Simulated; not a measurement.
Consider this model of amorphous Ge₂₈Se₂₈Al₃.

```yaml
crystal:
  lattice:
    - [11.15674, -0.77440, 0.33638]
    - [-0.77440, 11.42444, 0.32765]
    - [0.33638, 0.32765, 11.65147]
  atoms:
    - { symbol: Ge, position: [0.09659, 0.02178, 0.42844] }
    - { symbol: Ge, position: [0.97640, 0.55618, 0.18751] }
    - { symbol: Ge, position: [0.29124, 0.96700, 0.12877] }
    - { symbol: Ge, position: [0.84761, 0.14373, 0.36905] }
    - { symbol: Ge, position: [0.45616, 0.30481, 0.83126] }
    - { symbol: Ge, position: [0.25933, 0.45125, 0.11096] }
    - { symbol: Ge, position: [0.38541, 0.29658, 0.36066] }
    - { symbol: Ge, position: [0.61531, 0.16948, 0.59024] }
    - { symbol: Ge, position: [0.85744, 0.84135, 0.93661] }
    - { symbol: Ge, position: [0.26441, 0.84125, 0.62840] }
    - { symbol: Ge, position: [0.02364, 0.37204, 0.09009] }
    - { symbol: Ge, position: [0.75910, 0.77889, 0.66576] }
    - { symbol: Ge, position: [0.94107, 0.98765, 0.10071] }
    - { symbol: Ge, position: [0.69185, 0.38505, 0.09492] }
    - { symbol: Ge, position: [0.56372, 0.24524, 0.24724] }
    - { symbol: Ge, position: [0.91213, 0.67342, 0.46123] }
    - { symbol: Ge, position: [0.20875, 0.53493, 0.88617] }
    - { symbol: Ge, position: [0.23408, 0.39114, 0.60327] }
    - { symbol: Ge, position: [0.10019, 0.76011, 0.15267] }
    - { symbol: Ge, position: [0.25714, 0.62681, 0.40987] }
    - { symbol: Ge, position: [0.35353, 0.84574, 0.94676] }
    - { symbol: Ge, position: [0.70867, 0.72935, 0.09376] }
    - { symbol: Ge, position: [0.10247, 0.98422, 0.84548] }
    - { symbol: Ge, position: [0.02286, 0.11045, 0.61731] }
    - { symbol: Ge, position: [0.47628, 0.42046, 0.02353] }
    - { symbol: Ge, position: [0.31156, 0.02911, 0.34017] }
    - { symbol: Ge, position: [0.54738, 0.77121, 0.80846] }
    - { symbol: Ge, position: [0.94680, 0.25938, 0.82811] }
    - { symbol: Se, position: [0.01864, 0.50722, 0.38560] }
    - { symbol: Se, position: [0.05751, 0.84598, 0.57399] }
    - { symbol: Se, position: [0.38767, 0.85937, 0.44932] }
    - { symbol: Se, position: [0.12910, 0.76551, 0.93503] }
    - { symbol: Se, position: [0.61839, 0.08749, 0.37335] }
    - { symbol: Se, position: [0.81836, 0.14899, 0.10123] }
    - { symbol: Se, position: [0.28638, 0.66044, 0.18183] }
    - { symbol: Se, position: [0.68745, 0.95726, 0.88427] }
    - { symbol: Se, position: [0.33242, 0.99221, 0.77042] }
    - { symbol: Se, position: [0.60204, 0.61360, 0.95125] }
    - { symbol: Se, position: [0.97995, 0.47026, 0.90157] }
    - { symbol: Se, position: [0.88835, 0.60187, 0.67918] }
    - { symbol: Se, position: [0.47612, 0.13624, 0.07795] }
    - { symbol: Se, position: [0.58031, 0.84051, 0.20305] }
    - { symbol: Se, position: [0.71385, 0.37364, 0.48679] }
    - { symbol: Se, position: [0.14651, 0.09270, 0.03575] }
    - { symbol: Se, position: [0.80247, 0.04453, 0.57736] }
    - { symbol: Se, position: [0.00254, 0.32713, 0.61026] }
    - { symbol: Se, position: [0.23466, 0.32798, 0.81485] }
    - { symbol: Se, position: [0.20017, 0.28579, 0.27129] }
    - { symbol: Se, position: [0.53494, 0.50166, 0.71265] }
    - { symbol: Se, position: [0.75210, 0.56294, 0.22354] }
    - { symbol: Se, position: [0.29309, 0.64549, 0.68444] }
    - { symbol: Se, position: [0.72347, 0.26822, 0.81322] }
    - { symbol: Se, position: [0.92044, 0.94237, 0.31390] }
    - { symbol: Se, position: [0.65984, 0.72755, 0.48514] }
    - { symbol: Se, position: [0.34475, 0.21065, 0.55359] }
    - { symbol: Se, position: [0.44673, 0.51431, 0.35658] }
    - { symbol: Al, position: [0.73504, 0.43519, 0.68401] }
    - { symbol: Al, position: [0.57836, 0.52326, 0.50869] }
    - { symbol: Al, position: [0.63752, 0.01192, 0.07622] }
```

The numbers are results of PBE-D3(BJ), scalar-relativistic without spin-orbit coupling, PAW (unnamed code default set, large-core Se) (plane waves to 420 eV), not measurements. Neutral PBE cell, which sets geometry, pressure and energy: sampling: a 2×2×2 Γ-centred mesh; Fermi-Dirac width 0.05 eV; collinear spin, started from a total moment of 1 μB.

It comes from a melt-quench run on a machine-learned potential (CHGNet), relaxed afterwards by DFT. The hot cell started wider than the set density and was brought back towards it in steps. It is the lowest in DFT energy of 3 quenches. It is a model cell: composition and starting density were chosen by hand, and all elements were melted together. The geometry includes D3(BJ) dispersion. Cooling ran many orders faster than in experiment, which tends to leave more defects and strain. One small periodic cell is one sample of the glass; other quenches scatter about these values. Volume and shape were free in the relaxation.

Problem. Give the pressure and the spacing of the highest filled and lowest empty levels.

Solution. 
```json
{
  "Pressure on a 2×2×2 Γ-centred mesh": "0.10 GPa",
  "Largest force and stress component on that mesh (the relaxation ran on one k-point at (1/4, 1/4, 1/4))": "0.14 eV/Å and 0.1 GPa",
  "Gap on a 2×2×2 Γ-centred mesh (PBE)": "within the smearing (under twice its width)",
  "net_moment": "0.00 μB"
}
```

The cell holds an odd number of electrons (569), so with no net moment one band has to stay half filled, and the closed gap follows from that count. A closed spacing in one fast-quenched cell at PBE doesn't show the material to be a metal.

Bonds are counted up to Ge-Ge 2.85 Å, Ge-Se 2.86 Å, Ge-Al 2.89 Å, Se-Se 2.76 Å, Se-Al 2.89 Å, Al-Al 2.90 Å.
